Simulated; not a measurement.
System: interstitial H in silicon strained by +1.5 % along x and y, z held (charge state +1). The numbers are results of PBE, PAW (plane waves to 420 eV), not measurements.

64-site cell at the strained lattice (strain from the relaxed PBE one, atoms relaxed), a 2×2×2 k-point mesh shifted by half a step, smearing 0.01 eV, spin-restricted, no finite-size correction. Energies are static. The charge state is imposed; whether it is stable for some Fermi level was not computed. Sites that were not tried may lie lower.

The step: several atoms move together, H the farthest; the atom moves 1.97 Å along (-0.26, 0.00, -0.24) of the unit cell; the moving atom starts with neighbours 2 Si at 1.61 Å and ends with 2 Si at 1.61 Å. On the band's own sampling the forward barrier is 0.51 eV. Harmonic modes of the moving H atom alone, all others held, come from finite differences of 0.015 Å. The saddle point's order was not checked, and it lies on a symmetry element of the cell, where a band can be held.

Problem. Give the atom's modes at both geometries.

Solution. start 9.8, 10.1, 58.5 THz; saddle point 16.9i, 13.8 and 49.7 THz.

Problem. What attempt frequency and zero-point change of the barrier follow from these modes alone, and what classical rate at 700 K?

Solution. ν = (9.8 × 10.1 × 58.5) / (13.8 × 49.7) ≈ 8.5 THz. The zero-point energy changes the barrier by h/2 × (63.4 − 78.5) THz = -0.031 eV. The classical rate is ν exp(−0.51/0.0603) ≈ 2e9 s⁻¹. One atom's modes give a rough prefactor, not that of the whole cell.
